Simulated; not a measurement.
**Response to strain in Ba2TiO4**

Base system: Ba2TiO4 (space group P4/mmm, No. 123; a = 3.9277 Å, c = 8.5441 Å; a cell from a computed database, its experimental status unchecked). Axes: x, y, z lie along a, b, c of the conventional cell.

Strains are applied to the cell and any free atomic positions relax; under biaxial strain the out-of-plane vector relaxes too; under stress the whole cell relaxes.

Levels (PAW): r2SCAN+rVV10 (500 eV, spin-orbit coupling left out); HSE06 (420 eV, no SOC).

Band gaps by level, all at the geometries relaxed with r2SCAN+rVV10:

| case | r2SCAN+rVV10 | HSE06 |
|---|---|---|
| base | 2.36 eV | 3.39 eV |
| biaxial strain +0.59 %, plane normal [001], relaxed out of plane | 2.34 eV | 3.37 eV |
| isotropic strain −4.74 % | 2.40 eV | 3.51 eV |
| uniaxial strain ε_xx = +0.79 % | 2.35 eV | 3.38 eV |
| uniaxial stress, 1 GPa tension along x | 2.34 eV | 3.38 eV |

Single points use the geometry relaxed with r2SCAN+rVV10. HSE06 gaps are upper bounds (no full band path). Stability under load was not tested beyond the relaxation. All final runs are without spin polarisation.
